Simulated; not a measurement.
Results of PBEsol-D3(BJ) (plane waves, PAW) for cubic perovskite BaLiF3.

Settings: plane-wave cutoff 520 eV, 8×8×8 k mesh, Fermi–Dirac smearing 0.01 eV, scalar-relativistic PAW data made under PBE.

A third-order Birch–Murnaghan fit to the energies gives V0 = 12.052 Å³/atom, B0 = 84.6 GPa, B′ = 4.8.

```tsv
V (Å³/atom)	P (GPa)
11.327	6.09
11.568	[?]
11.809	1.81
12.050	0.01
12.291	[?]
12.532	[?]
12.773	-4.28
```

Q: Estimate the withheld pressures from this fit; the answers are the runs' own values.

A: 
- 11.568, P (GPa): 3.83
- 12.291, P (GPa): -1.59
- 12.532, P (GPa): -3.01

The formula P = (3/2) B0 (x^(7/3) − x^(5/3)) [1 + (3/4)(B′ − 4)(x^(2/3) − 1)] with x = V0/V meets the computed pressures within 0.01 GPa when these rounded values are put in.

Note: the relaxation could not lower the start's symmetry, so the cell can be a saddle point above a distorted one.

Spin–orbit coupling is not included.

The computed numbers hold no vibrational or temperature effects.

Computing time: roughly 30 core-seconds.

The program is a code for electronic structure.
